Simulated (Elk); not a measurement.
## Short convergence ladders for Lu (P-3m1, 2 atoms in the cell)

```
Lu
1.0
    1.74125    -3.01593     0.00000
    1.74125     3.01593     0.00000
    0.00000     0.00000     5.52225
Lu
2
Direct
  0.33333   0.66667   0.25905
  0.66667   0.33333   0.75000
```

Base method: PBE, all-electron FP-LAPW, Elk's shipped species files, APW+lo basis with extra local orbitals run with Elk.

Base settings: xctype = 20; rgkmax = 8; stype = 3; swidth = 0.00367493 Ha; ngridk = 5 5 3; tforce = true; gmaxvr = 18 1/bohr; lmaxapw = 10; lmaxo = 8; nxlo = 2.

**The k-point mesh**

The second cell is the first with its lattice scaled by 0.98.

Only quantities that move along the ladder and can be compared are tabulated.

```tsv
ngridk	free energy less the last step's (meV/atom)	energy of the compressed cell less the first (meV/atom)
2 2 1	-548.93	-84.09
3 3 2	69.61	9.77
4 4 3	9.47	27.73
5 5 3	17.43	22.89
6 6 3	0.00	16.71
```

Coarsest ngridk that holds the energy of the compressed cell less the first within 2 meV/atom: not settled: the last two steps still differ by 6.2 meV/atom, over half the tolerance, so the ladder does not show it.

Coarsest ngridk that holds the free energy within 5 meV/atom: not settled: the last two steps still differ by 17 meV/atom, over half the tolerance, so the ladder does not show it.

**The k-point mesh at a smearing width of 0.02 eV**

In this ladder: swidth = 0.000734986 Ha.

Only quantities that move along the ladder and can be compared are tabulated.

```tsv
ngridk	free energy less the last step's (meV/atom)
4 4 2	10.29
6 6 3	-0.65
8 8 5	5.42
10 10 6	0.00
```

Coarsest ngridk that holds the free energy within 5 meV/atom: not settled: the last two steps still differ by 5.4 meV/atom, over half the tolerance, so the ladder does not show it.

On the base run: the starting cell has typed, rounded lattice constants, without a prior relaxation at this level. Its lattice was rescaled by up to half a per cent. One atom was moved a little off its site on purpose. Values depend on the basis (sphere radii, cutoffs, local orbitals), which need not be converged. Without a gap this mesh is coarse (it stands for a supercell whose shortest vector is 17 Å).
